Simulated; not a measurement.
Reference: monolayer SnSe in the litharge structure of SnO (P4/nmm; hypothetical for SnSe, whose known layers are puckered), r2SCAN, rigid bands (plane waves, PAW, scalar-relativistic); geometry: cell and atoms relaxed with r2SCAN.

```
SnSe
1.0
    5.09413     0.00000     0.00000
    0.00000     5.09413     0.00000
    0.00000     0.00000    18.79633
Sn Se
2 2
Cartesian
  2.54706   0.00000  10.65138
  0.00000   2.54706   8.14495
  0.00000   0.00000   9.39817
  2.54706   2.54706   9.39817
```

band gap: 1.19 eV
electron conductivity mass: 1.51 mₑ

Problem. Replace Se by O on the same sites and relax. What happens?

Solution. band gap rises (1.19 eV to 3.44 eV); electron conductivity mass falls (1.51 mₑ to 1.06 mₑ).

Moves up to 5 % count as about the same. Masses are for dilute carriers at 300 K, harmonic means over directions unless an axis is named. Spin-orbit coupling is left out.
